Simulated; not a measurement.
CsPbCl3: response to strain

Take CsPbCl3 in the cubic perovskite structure (space group Pm-3m, No. 221; a = 5.521 Å) as the base. Axes: x, y, z lie along the cube axes.

Strains are applied to the cell and any free atomic positions relax; under biaxial strain the out-of-plane vector relaxes too.

Computed with LDA, spin-orbit coupling left out.

| case | electron mass | band gap | ratio −ε⊥/ε∥ |
|---|---|---|---|
| base | – | 1.53 eV | – |
| biaxial strain −3.00 %, plane normal [001], relaxed out of plane | 0.081 mₑ out of plane, 0.68 mₑ in plane (at R) | 1.01 eV | [?] |
| biaxial strain −2.40 %, plane normal [001], relaxed out of plane | 0.085 mₑ out of plane, 0.69 mₑ in plane (at R) | [?] | 0.26 |
| biaxial strain −1.80 %, plane normal [001], relaxed out of plane | [?] | 1.23 eV | 0.26 |
| biaxial strain −1.20 %, plane normal [001], relaxed out of plane | 0.089 mₑ out of plane, 0.72 mₑ in plane (at R) | 1.33 eV | 0.26 |
| biaxial strain −0.60 %, plane normal [001], relaxed out of plane | 0.091 mₑ out of plane, 0.73 mₑ in plane (at R) | [?] | – |

### Question
Complete the table.

### Answer

- biaxial strain −3.00 %, plane normal [001], relaxed out of plane, ratio −ε⊥/ε∥: 0.27
- biaxial strain −2.40 %, plane normal [001], relaxed out of plane, band gap: 1.12 eV
- biaxial strain −1.80 %, plane normal [001], relaxed out of plane, electron mass: 0.087 mₑ out of plane, 0.71 mₑ in plane (at R)
- biaxial strain −0.60 %, plane normal [001], relaxed out of plane, band gap: 1.43 eV

With Pb present, leaving out spin-orbit coupling can change the band edges. Masses are band curvatures over ±0.01 Å⁻¹ around the edge. Whether these cells are dynamically stable was not tested. Many cubic perovskites are stable only at high temperature; tilts and polar distortions were not tested. This is not the structure that CsPbCl3 has at room temperature and ambient pressure.
